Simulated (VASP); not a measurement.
## Hf: shear stress against shear

Hf (hcp, P6_3/mmc, 22.443 Å³/atom and stress up to 0.08 GPa in the relaxed cell, c along z) under an engineering shear γ in the yz plane. PBE in VASP (plane waves, PAW), 480 eV, 18×18×10 Γ-centred mesh, Methfessel-Paxton smearing 0.10 eV; ions are relaxed, or left where forces stay under 0.02 eV/Å, within the symmetry of each cell. Stress is positive for a compressed cell.

Here s stands for strain and y for shear stress.

```csv
strain (%),shear stress (GPa)
0.00,0.00
0.50,-0.26
1.00,-0.53
1.50,-0.79
3.00,?
```

Using a straight line, estimate the missing y at s = 3.00 from the other rows, showing the fit.

Means: s 0.75000, y -0.395. About the means, the sum of products is -0.66000 and the sum of squares of s is 1.2500; the slope is their ratio. Least squares gives y = 0.001 - 0.5280·s. Residuals (row less fit): -0.001, 0.003, -0.003, 0.001; standard error 0.003 (degrees of freedom: 2). The slope gives the elastic constant C44 = about 53 GPa. At the withheld row, y = 0.001 - 0.5280 × 3.0 = -1.583 GPa. The calculation gives -1.58 GPa, which the fit meets to the printed digits. The row lies outside the fitted rows, so this is an extrapolation. The scatter of the fitted rows lies at the last printed digit.

In a metal these values are sensitive to mesh and smearing; energies are taken to zero smearing, stresses follow the free energy. Rows are the converged runs of the series near zero and its far end; series whose fitted rows scatter by over a few per cent of the range, as at a crossing or softening among them, aren't shown in this form, nor equations of state whose B0' disagrees with the runs' pressures. Most that stay on the fit to the last digits aren't either.
